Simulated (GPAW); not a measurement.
## Worked example: self-consistent single point of Ga2H2Sr (P-3m1, 5 atoms in the cell) in GPAW

Level of theory: LDA (Perdew-Wang 92), GPAW PAW datasets LDA (gpaw-data 1.0.1) (plane waves; GPAW 25.7.0).

Input:

```python
from ase import Atoms
from ase.units import GPa
from gpaw import GPAW, PW

atoms = Atoms(['Ga', 'Ga', 'H', 'H', 'Sr'],
              cell=[[4.393200, 0.000000, 0.000000],
                    [-2.196600, 3.804623, 0.000000],
                    [0.000000, 0.000000, 4.699000]],
              scaled_positions=[[0.333333, 0.666667, 0.465600],
                                [0.666667, 0.333333, 0.534400],
                                [0.333333, 0.666667, 0.106700],
                                [0.666667, 0.333333, 0.893300],
                                [0.000000, 0.000000, 0.000000]],
              pbc=True)

calc = GPAW(mode=PW(800),
            xc='LDA',
            kpts={'size': (6, 6, 5), 'gamma': True},
            occupations={'name': 'methfessel-paxton', 'width': 0.1, 'order': 1},
            nbands=-13,
            symmetry={'symmorphic': False, 'tolerance': 0.0005},
            maxiter=150)

atoms.calc = calc

energy = atoms.get_potential_energy()
print('Energy (eV):', round(energy, 6))
forces = atoms.get_forces()
print('Forces (eV/Ang):')
print(forces.round(5))
stress = atoms.get_stress()
print('Stress (GPa, Voigt):', (stress / GPa).round(4))
```

The program printed (abridged):

```
Input parameters:
  kpts: {gamma: True,
         size: (6, 6, 5)}
  maxiter: 150
  mode: {ecut: 800.0,
         name: pw}
  nbands: -13
  occupations: {name: methfessel-paxton,
                order: 1,
                width: 0.1}
  symmetry: {symmorphic: False,
             tolerance: 0.0005}

species:
  Ga:
    name: Gallium
    Z: 31.0
    valence: 3
    core: 28
    charge: 0.0
    file: Ga.LDA.gz

    # Using partial waves for Ga as LCAO basis

  H:
    name: Hydrogen
    Z: 1.0
    valence: 1
    core: 0
    charge: 0.0
    file: H.LDA.gz

    # Using partial waves for H as LCAO basis

  Sr:
    name: Strontium
    Z: 38.0
    valence: 10
    core: 28
    charge: 0.0
    file: Sr.LDA.gz

    # Using partial waves for Sr as LCAO basis

Reference energy: -192037.105186  # eV

Spin-paired calculation

Convergence criteria:
 Maximum [total energy] change in last 3 cyles: 0.0005 eV / valence electron
 Maximum integral of absolute [dens]ity change: 0.0001 electrons / valence electron
 Maximum integral of absolute [eigenst]ate change: 4e-08 eV^2 / valence electron
 Maximum number of scf [iter]ations: 150

Symmetries present (total): 12
Symmetries with fractional translations: 0
180 k-points: 6 x 6 x 5 Monkhorst-Pack grid + [1/12,1/12,0.000000]
27 k-points in the irreducible part of the Brillouin zone
       k-points in crystal coordinates                weights
   0:     0.00000000    0.00000000    0.00000000          1/180
   1:     0.00000000    0.00000000    0.20000000          2/180
   2:     0.00000000    0.00000000    0.40000000          2/180
   [... 7 lines left out ...]
          ...
  26:     0.50000000    0.50000000    0.40000000          6/180

Wave functions: Plane wave expansion
  Cutoff energy: 800.000 eV
  Number of coefficients (min, max): 3999, 4086
  Pulay-stress correction: 0.000000 eV/Ang^3 (de/decut=0.000000)

Occupation numbers: Methfessel-Paxton:
  width: 0.1000  # eV
  order: 1

Eigensolver

Densities:
  Coarse grid: 30*30*32 grid
  Fine grid: 60*60*64 grid
  Total Charge: 0.000000

Density mixing:
  Method: separate
  Backend: pulay
  Linear mixing parameter: 0.05
  old densities: 5
  Damping of long wavelength oscillations: 50

Hamiltonian:
  XC and Coulomb potentials evaluated on a 60*60*64 grid
  External potential:
    NoExternalPotential

Number of atoms: 5
Number of atomic orbitals: 15
Number of bands in calculation: 22
Number of valence electrons: 18
Bands to converge: occupied

Density initialized from atomic densities
  15 bands from LCAO basis set
  7 bands from random numbers

Atomic positions and initial magnetic moments

Positions:
   0 Ga    -0.000002    2.536417    2.187854    ( 0.0000,  0.0000,  0.0000)
   1 Ga     2.196602    1.268206    2.511146    ( 0.0000,  0.0000,  0.0000)
   2 H     -0.000002    2.536417    0.501383    ( 0.0000,  0.0000,  0.0000)
   3 H      2.196602    1.268206    4.197617    ( 0.0000,  0.0000,  0.0000)
   4 Sr     0.000000    0.000000    0.000000    ( 0.0000,  0.0000,  0.0000)

Unit cell:
           periodic     x           y           z      points  spacing
  1. axis:    yes    4.393200    0.000000    0.000000    30     0.1268
  2. axis:    yes   -2.196600    3.804623    0.000000    30     0.1268
  3. axis:    yes    0.000000    0.000000    4.699000    32     0.1468

  Lengths:   4.393200   4.393200   4.699000
  Angles:   90.000000  90.000000 119.999999

Effective grid spacing dv^(1/3) = 0.1397

     iter     time        total  log10-change:
                         energy   eigst   dens
iter:   1 --:--:--   -18.957014
iter:   2 --:--:--   -18.888725   -1.86  -0.96
iter:   3 --:--:--   -18.413127   -1.84  -0.99
iter:   4 --:--:--   -18.415870   -3.48  -1.63
iter:   5 --:--:--   -18.405826   -2.85  -1.68
iter:   6 --:--:--   -18.398857   -4.18  -2.22
iter:   7 --:--:--   -18.398069c  -4.79  -2.60
iter:   8 --:--:--   -18.397973c  -5.56  -2.98
iter:   9 --:--:--   -18.397910c  -5.65  -3.10
iter:  10 --:--:--   -18.397908c  -6.71  -3.76
iter:  11 --:--:--   -18.397908c  -7.94c -3.86
iter:  12 --:--:--   -18.397908c  -7.86c -3.88
iter:  13 --:--:--   -18.397908c  -9.25c -4.15c

Converged after 13 iterations.

Dipole moment: (-0.000000, -0.000000, -0.000000) |e|*Ang

Energy contributions relative to reference atoms: (reference = -192037.105186)

Kinetic:        +33.727131
Potential:      -27.684362
External:        +0.000000
XC:             -24.236984
Entropy (-ST):   -0.000028
Local:           -0.203674
SIC:             +0.000000
--------------------------
Free energy:    -18.397918
Extrapolated:   -18.397908

Showing only first 2 kpts
 Kpt  Band  Eigenvalues  Occupancy
  0     7      5.02296    2.00000
  0     8      5.02300    2.00000
  0     9      5.78608    0.92375
  0    10      9.14687    0.00000

  1     7      5.25511    2.00000
  1     8      5.25515    2.00000
  1     9      6.22636   -0.00000
  1    10      8.03612   -0.00000

Fermi level: 5.78157

No gap
No difference between direct/indirect transitions
Energy (eV): -18.397908

Forces in eV/Ang:
  0 Ga    0.00000   -0.00000    0.30397
  1 Ga    0.00000    0.00000   -0.30397
  2 H    -0.00000    0.00000   -0.33628
  3 H    -0.00000   -0.00000    0.33628
  4 Sr    0.00000    0.00000    0.00000

Stress tensor:
     0.022606     0.000000     0.000000
     0.000000     0.022606    -0.000000
     0.000000    -0.000000     0.007099
Stress (GPa, Voigt): [ 3.6219  3.6219  1.1375 -0.      0.      0.    ]
```

The run converged in 13 iterations. GPAW prints stress with tension positive.

The starting cell comes from a database of published, mostly measured structures (it also holds non-ambient and calculated ones), without a prior relaxation at this level.

Cost on one core of a shared machine: roughly 40 s.
